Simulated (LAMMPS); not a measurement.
LAMMPS input (classical MD, pair style sw, file CdTeZnSeHgS0.sw):

```
units metal
atom_style atomic
atom_modify map array
boundary p p p
read_data cell.data
pair_style sw
pair_coeff * * CdTeZnSeHgS0.sw Cd Te Zn Se Hg S
mass 1 112.4140
mass 2 127.6000
mass 3 65.3800
mass 4 78.9710
mass 5 200.5920
mass 6 32.0600
neighbor 1.5 bin
neigh_modify every 1 delay 0 check yes one 6000 page 200000
timestep 0.002
compute xu all property/atom xu yu zu
thermo_style custom step temp pe etotal enthalpy press vol lx ly lz
thermo_modify norm no flush no
thermo 1000
fix br all box/relax aniso 0 vmax 0.001
min_style cg
minimize 0 0.0001 3000 15000
unfix br
velocity all create 950 5689032 dist gaussian mom yes
fix md0 all npt temp 950 3040 0.1 iso 30000 30000 1.0 drag 2.0
run 1500
unfix md0
fix md0 all npt temp 3040 3040 0.1 iso 30000 30000 1.0 drag 2.0
run 1000
unfix md0
fix md0 all npt temp 3040 3040 0.1 iso 30000 30000 1.0
run 3000
unfix md0
change_box all x scale 1.03 y scale 1.03 z scale 1.03 remap
displace_atoms all random 0.6 0.6 0.6 5689032 units box
min_style cg
minimize 0 1 40 200
velocity all create 950 5689032 dist gaussian mom yes
fix md0 all npt temp 950 3610 0.1 iso 30000 30000 1.0 drag 2.0
run 1500
unfix md0
fix md0 all npt temp 3610 3610 0.1 iso 30000 30000 1.0 drag 2.0
run 1000
unfix md0
fix md0 all npt temp 3610 3610 0.1 iso 30000 30000 1.0
run 3000
unfix md0
fix md0 all nvt temp 3040 2660 0.1
run 2000
unfix md0
fix md0 all npt temp 2660 2660 0.1 iso 0 0 1.0 drag 1.0
run 5000
unfix md0
fix md0 all npt temp 2660 2660 0.1 iso 0 0 1.0
run 15000
unfix md0
change_box all x final 0 47.83239 y final 0 47.83416 z final 0 47.83206 remap units box
fix md0 all nvt temp 2660 2660 0.1
run 1500
unfix md0
fix vis all ave/time 2 1 2 c_thermo_press[*] file press.txt
fix md0 all nvt temp 2660 2660 1.0
run 30000
unfix md0
unfix vis
fix md0 all nve
run 4000
unfix md0
```

The data file holds a melt made from ZnSe (zinc blende) with 50 % of Se sites S, 4096 atoms, at 2660 K and 0 GPa, brought to that temperature within a few picoseconds.

End of the log (thermodynamic rows thinned):

```
# run of 4000 steps: all nve
   Step         temp           pe       etotal        press          vol           lx           ly           lz
  67378      2612.12      -7528.1     -6145.45     -161.368       109441      47.8324      47.8342      47.8321
  67538       2573.5     -7507.57     -6145.36      235.507       109441      47.8324      47.8342      47.8321
  67698      2626.99     -7535.92      -6145.4      -733.36       109441      47.8324      47.8342      47.8321
  67858      2608.75     -7526.23     -6145.36      1681.94       109441      47.8324      47.8342      47.8321
  68018      2653.95     -7550.21     -6145.42     -1545.19       109441      47.8324      47.8342      47.8321
  68178      2626.54     -7535.72     -6145.44     -105.841       109441      47.8324      47.8342      47.8321
  68338      2647.52     -7546.78     -6145.39     -2953.63       109441      47.8324      47.8342      47.8321
  68498      2646.24     -7546.13     -6145.42      2381.69       109441      47.8324      47.8342      47.8321
  68658      2625.44     -7535.17     -6145.47      -1293.5       109441      47.8324      47.8342      47.8321
  68818      2650.51     -7548.47      -6145.5     -478.006       109441      47.8324      47.8342      47.8321
  68978      2651.37     -7548.91     -6145.49      1101.51       109441      47.8324      47.8342      47.8321
  69138      2631.57     -7538.37     -6145.42     -272.469       109441      47.8324      47.8342      47.8321
  69298      2584.18     -7513.29     -6145.43     -1984.53       109441      47.8324      47.8342      47.8321
  69458      2676.07     -7561.94     -6145.44      466.906       109441      47.8324      47.8342      47.8321
  69618      2643.71     -7544.85     -6145.48     -3555.92       109441      47.8324      47.8342      47.8321
  69778      2647.09     -7546.62     -6145.47      257.084       109441      47.8324      47.8342      47.8321
  69938      2606.47      -7525.1     -6145.44      491.336       109441      47.8324      47.8342      47.8321
  70098       2593.1        -7518     -6145.43     -1948.75       109441      47.8324      47.8342      47.8321
  70258      2626.91      -7535.9     -6145.43     -2755.83       109441      47.8324      47.8342      47.8321
  70418      2611.11     -7527.51      -6145.4      2585.92       109441      47.8324      47.8342      47.8321
  70578      2600.39     -7521.88     -6145.44     -266.031       109441      47.8324      47.8342      47.8321
  70738         2626     -7535.38     -6145.39     -1228.98       109441      47.8324      47.8342      47.8321
  70898      2650.19     -7548.26     -6145.46      396.288       109441      47.8324      47.8342      47.8321
  71058      2582.64     -7512.41     -6145.37     -292.645       109441      47.8324      47.8342      47.8321
  71218      2642.09     -7543.93     -6145.42      780.817       109441      47.8324      47.8342      47.8321
```

| Item | Value |
|---|---|
| state found | liquid |
| density | 3.755 ± 0.003 g/cm³ |
| volume per atom | 26.73 ± 0.02 Å³ |
| enthalpy per atom | -1.4895 ± 0.0006 eV |
| first peak of g(r), S-Zn | 2.48 Å, height 4.2 |
| coordination number of S by Zn | 3.85 (counted to 3.34 Å) |
